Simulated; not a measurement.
```
CELL_PARAMETERS angstrom
      4.11888    -0.00720    -0.00720
     -0.00720     4.11888    -0.00720
     -0.00720    -0.00720     4.11888
ATOMIC_POSITIONS crystal
  Ba 0.50000 0.50000 0.50000
  Sn 0.00000 0.00000 0.00000
  O  0.00000 0.50000 0.00000
  O  0.50000 0.00000 0.00000
  O  0.00000 0.00000 0.50000
```

Computed with PBEsol with spin-orbit coupling, rigid bands (plane waves, PAW). Condition of this run: uniaxial stress along [111] of 1 GPa (compression positive) (the target of the relaxation). Cell: cell and atoms relaxed with PBEsol, then loaded as said.

What conductivity effective mass do dilute electrons have at 300 K?

0.172 mₑ.

Predict the hole conductivity mass (n e² τ/σ) of dilute holes at 300 K, with σ averaged over directions.

1.92 mₑ.

And the band gap?

0.88 eV at this level; semilocal functionals usually fall short of the measured gap.

Rigid bands, one relaxation time for all states, no polarons.
